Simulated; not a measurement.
```
CELL_PARAMETERS angstrom
      4.65175     0.00000     0.00000
      2.32587     4.02853     0.00000
      0.00000     0.00000     5.88599
ATOMIC_POSITIONS crystal
  Te 0.25200 0.74800 0.33333
  Te 0.00000 0.25200 0.66667
  Te 0.74800 0.00000 0.00000
```

No spin polarisation.

Calculations: Kohn–Sham DFT with the r2SCAN functional, run with PAW and 500 eV plane waves, no SOC, earlier PAW set. Γ-centred 8×8×6 mesh, Fermi–Dirac width 0.05 eV.

Problem. What is the computed gap character?

Solution. Indirect, k = (1/4, -3/8, -1/2) in the run's primitive reciprocal basis → H.

Problem. Predict the electron mass (principal values).

Solution. 0.092, 0.12, 0.12 mₑ (at H).

Problem. Predict the band gap.

Solution. 0.59 eV.

With Te present, leaving out spin-orbit coupling can change the band edges. The cells carry an imposed strain or load. Masses are band curvatures over ±0.01 Å⁻¹ around the edge. Whether these cells are dynamically stable was not tested. The cell was made from Te (space group P3_121, No. 152; made of chains) by this change: biaxial strain +0.61 %, plane normal [001], relaxed out of plane. No dispersion term is included, though the crystal is made of layers, chains or molecules, so its spacings can come out too wide.
